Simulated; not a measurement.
## Effective masses and thermopower of CdS under load (space group P6_3mc)

Given:

```yaml
crystal:
  lattice:
    - [4.03076, 0.00000, 0.00000]
    - [-2.01538, 3.49074, 0.00000]
    - [0.00000, 0.00000, 6.56660]
  atoms:
    - { symbol: Cd, position: [0.33333, 0.66667, 0.99948] }
    - { symbol: Cd, position: [0.66667, 0.33333, 0.49948] }
    - { symbol: S, position: [0.33333, 0.66667, 0.37552] }
    - { symbol: S, position: [0.66667, 0.33333, 0.87552] }
```

Computed with PBE with spin-orbit coupling, rigid bands (plane waves, PAW). Condition of this run: hydrostatic pressure of 4.8 GPa (compression positive) (the target of the relaxation). The wurtzite phase is kept here, though CdS turns to rock salt at lower pressure. Geometry: cell and atoms relaxed with PBEsol, then loaded as said.

```yaml
band_gap: 1.37 eV
electron conductivity mass (300 K, dilute): 0.160 (x), 0.160 (y), 0.147 (z) mₑ
hole conductivity mass (300 K, dilute): 1.05 (x), 1.05 (y), 1.44 (z) mₑ
effective density of states N_c (300 K): 1.5e18 cm⁻³
effective density of states N_v (300 K): 4.1e19 cm⁻³
density_of_states_mass_electrons: 0.153 mₑ
density_of_states_mass_holes: 1.38 mₑ
Seebeck coefficient, n-type 1e19 cm⁻³, 300 K: -93 μV/K
best n-type power factor at 300 K for τ = 10 fs (best axis; densities from 1e16 to 1e21 cm⁻³ tried, whether or not they can be reached): 1.56 μW/(cm·K²) at 3e18 cm⁻³
Seebeck coefficient, p-type 1e19 cm⁻³, 300 K: 369 μV/K
best p-type power factor at 300 K for τ = 10 fs (best axis; densities from 1e16 to 1e21 cm⁻³ tried, whether or not they can be reached): 10.6 μW/(cm·K²) at 3e20 cm⁻³
```

Rigid bands; masses and Seebeck coefficients take one relaxation time τ for all states and one kind of carrier; polarons and phonon drag are left out. Geometry: cell and atoms relaxed with PBEsol.
